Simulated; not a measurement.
An unnamed-code run: Ir with a change (x(Au) = 0.75, 4 atoms, Cmmm); r2SCAN, PAW, 500 eV (unnamed code; no spin-orbit coupling).

Input:

Unnamed-code input:
```yaml
crystal:
  lattice:
    - [2.9651238966, -3.9837554783, 0]
    - [2.9651238966, 3.9837554783, 0]
    - [0, 0, 2.8030610497]
  atoms:
    - { symbol: Au, position: [0, 0.5, 0] }
    - { symbol: Ir, position: [0.5, 0.5, 0.5] }
    - { symbol: Au, position: [0, 0, 0.5] }
    - { symbol: Au, position: [0.5, 0, 0] }
basis: { ecutwfc: 500, ecutrho_ratio: 4, xc_grid: 4, fft_grid_basis: typed }
kpoints: { mp_grid: { grid: [10, 10, 17] } }
hamiltonian:
  xc: r2scan
  dispersion: none
  pseudopotentials: { kind: paw }
scf: { occupations: { method: fermi_dirac, width: 0.05 }, convergence: { dr2_threshold: 0.0000000004 } }
output: { forces: true, stress: true }
checkpoint: { write: state.ck, write_every: 1000 }
```

Output:

```
WARN dft: RAYON_NUM_THREADS=1 ignored (pool sized by the plan → 1); use --threads N
Pseudopotentials: kind: paw
Pseudopotential: Au, paw, valence charge 19
Pseudopotential: Ir, paw, valence charge 17
Functional definition: r2SCAN
Crystal: 4 atoms, lattice volume = 66.221 Å³
Basis set: ecut = 500 eV, 1671 PW (Γ), exchange–correlation on 160×160×96 points (64 copies of the dense FFT grid, shifted against one another)
Bands: 42, of which v1, the nominal top of the filled ones, is band 37 counted from 1 (36 counted from 0)
Symmetry: 8 space group operations
Space group: Cmmm (ITA 65), of the structure as read, at distance tolerance 4.0e-5 Å
k-points: 279 of 1700
PAW frozen core: Au, regenerated for the run's functional
PAW frozen core: Ir, regenerated for the run's functional
Initial density: superposition of atomic densities (neutral atoms: chi_scale 0, normalization atom), corrected by the library's trained network
Initial wavefunctions: pseudopotential atomic-orbital guess
Eigensolver: davidson
Functional: x = r2scan, c = r2scan; τ floored in thin density (d = 2e-4 eV/Å³)
SCF iter   1: F=—  HF=-51438.090292 eV  |F-HF|=—  |Δ(HF+E_count)|=         —  Δρ=1.47e-2  dr2=1.30e-1  dr2_τ=4.84e-2  ethr=1.77e-3  ⟨swp⟩=5.7  Hψ=36496  notcnv=0
all-band conjugate gradients solve this SCF's bands
preconditioner: auto → Kerker (q_TF=auto, 2.779 Å⁻¹)
SCF iter   2: F=—  HF=-51438.090429 eV  |F-HF|=—  |Δ(HF+E_count)|=   1.38e-4  Δρ=6.41e-3  dr2=2.14e-2  dr2_τ=3.96e-3  ethr=1.76e-4  ⟨swp⟩=2.1  Hψ=19532  notcnv=0  defer=79
SCF iter   3: F=—  HF=-51438.091321 eV  |F-HF|=—  |Δ(HF+E_count)|=   8.92e-4  Δρ=2.19e-3  dr2=2.61e-3  dr2_τ=4.42e-4  ethr=2.89e-5  ⟨swp⟩=2.0  Hψ=18385  notcnv=0  defer=79
SCF iter   4: F=—  HF=-51438.091987 eV  |F-HF|=—  |Δ(HF+E_count)|=   6.66e-4  Δρ=7.60e-4  dr2=4.48e-4  dr2_τ=1.51e-4  ethr=3.53e-6  ⟨swp⟩=2.0  Hψ=21433  notcnv=0  defer=79
SCF iter   5: F=—  HF=-51438.092081 eV  |F-HF|=—  |Δ(HF+E_count)|=   9.33e-5  Δρ=2.79e-4  dr2=4.19e-5  dr2_τ=2.64e-6  ethr=6.05e-7  ⟨swp⟩=2.7  Hψ=18113  notcnv=0  defer=79
SCF iter   6: F=—  HF=-51438.092130 eV  |F-HF|=—  |Δ(HF+E_count)|=   4.91e-5  Δρ=8.17e-5  dr2=4.74e-6  dr2_τ=2.41e-7  ethr=5.66e-8  ⟨swp⟩=2.0  Hψ=17458  notcnv=0  defer=79
SCF iter   7: F=—  HF=-51438.092132 eV  |F-HF|=—  |Δ(HF+E_count)|=   2.31e-6  Δρ=1.88e-5  dr2=1.87e-7  dr2_τ=4.08e-8  ethr=6.41e-9  ⟨swp⟩=2.0  Hψ=17519  notcnv=0  defer=79
SCF iter   8: F=—  HF=-51438.092132 eV  |F-HF|=—  |Δ(HF+E_count)|=   1.31e-7  Δρ=7.35e-6  dr2=4.80e-8  dr2_τ=4.10e-9  ethr=2.52e-10  ⟨swp⟩=2.0  Hψ=21394  notcnv=0  defer=79
SCF iter   9: F=—  HF=-51438.092132 eV  |F-HF|=—  |Δ(HF+E_count)|=   1.89e-8  Δρ=1.79e-6  dr2=1.74e-9  dr2_τ=1.83e-10  ethr=6.49e-11  ⟨swp⟩=2.0  Hψ=17957  notcnv=0  defer=79
SCF iter  10: F=-51438.092132 eV  HF=-51438.092132 eV  |F-HF|=5.82e-11  |Δ(HF+E_count)|=   1.27e-9  Δρ=4.53e-7  dr2=1.39e-10  dr2_τ=1.06e-11  ethr=1.00e-12  ⟨swp⟩=4.6  Hψ=40482  notcnv=0
SCF 1 converged in 10 iterations: F = -51438.092132 eV  dr2 = 1.39e-10
SCF converged after 10 iterations
Free energy (F): -51438.092132 eV
Harris-Foulkes:  -51438.092132 eV  (|F-HF|=5.82e-11)
Internal energy: -51438.074740 eV  (E = F + TS)
E sigma→0 (E₀):  -51438.083436 eV
Entropy (-TS):   -0.017392 eV (-4.348 meV/atom)
Fermi energy:    20.944111 eV
--- Per-component energies (eV) ---
  E_band       = -808.263204
  E_kinetic    = 2439.364167
  E_local      = -6284.395708  (includes V_loc(G=0)·N_el)
  E_nonlocal   = 301.586772
  E_hartree    = 2634.543423
  E_xc         = -909.122272
  E_vxc        = -1252.936724  (∫ρ·V_xc dr)
  E_paw        = -38442.784801  (= ΣΔE_a)
  E_vpaw       = -1364.468977  (= ΣTr[D̂ρ^β])
  E_aug_tail   = 0.002213  (compensation charges beyond the density's cutoff)
  E_vtau       = 83.498486  (kinetic-family band-sum trace: ∫τ·v_τ [+ j·A + Jᵃ·Aᵃ] dr)
  E_ewald      = -11176.422671
  E_core_change = -0.845865  (= ΣΔE_core)
  E_smearing   = -0.017392  (= −TS)
  E_closure    = 0.000000  (closes the sum)
  Σ components = -51438.092132   (vs F -51438.092132, Δ=0.00e0)
  [band-id]    e_kinetic+e_local+e_nonlocal+2·e_hartree+e_vxc+e_vpaw+e_augmentation_tail+e_vtau = -808.262924   (vs E_band -808.263204, Δ=2.79e-4)
--- Forces (eV/Å), atoms counted from 1 ---
  atom   1  Au    -0.00000000     0.00000000     0.00000000
  atom   2  Ir     0.00000000     0.00000000     0.00000000
  atom   3  Au    -0.00000000     0.00000000     0.00000000
  atom   4  Au     0.00000000     0.00000000     0.00000000
  max |Σ_I F_I| component: 7.57e-29 eV/Å
--- Stress (GPa, compression-positive) ---
        0.040430       0.000000       0.000000
        0.000000       0.126209       0.000000
        0.000000       0.000000      -0.284692
  P = ⅓ Tr σ = -0.0394 GPa (-0.394 kbar)
  The stress holds the Pulay correction. Without it, at fixed plane waves, as pw.x and ABINIT print it: P = -0.1307 GPa
  The stress includes an estimate of the error left by incomplete SCF convergence (largest component -0.0003 GPa).
--- Band table ---
  band table: none
```

These are small ordered cells, not random alloys; other orderings at the same x differ. No phonon test of stability was made. All final runs are without spin polarisation. The cell was made from Ir by this change: x(Au) = 0.75, 4 atoms, Cmmm. A run without spin polarisation can't tell whether IrAu3 would be magnetic at this level.
